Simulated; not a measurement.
Take ZnSiP₂ in the chalcopyrite structure (space group I-42d, No. 122; a = 5.306 Å, c = 10.380 Å) as the base. Axes: x, y, z lie along a, b, c of the conventional cell.

The values are results of DFT with LDA, PAW potentials and a 420 eV plane-wave cutoff, spin-orbit coupling left out, not measurements.

The change: tensor shear ε_xz = +0.80 % (engineering shear γ = 0.0160); the atoms relax in the strained cell.

Q: Predict the stress tensor and what it implies for the stiffness.

A: Stress of the strained cell less that of the base (GPa, compression positive):
```
   0.01    0.00   -1.21
   0.00   -0.01    0.00
  -1.21    0.00    0.01
```

Then −Δσ/γ with γ = 2ε = 0.0160 gives relaxed-ion elastic constants: C55 ≈ 75 GPa.

Stability against distortions was not tested.
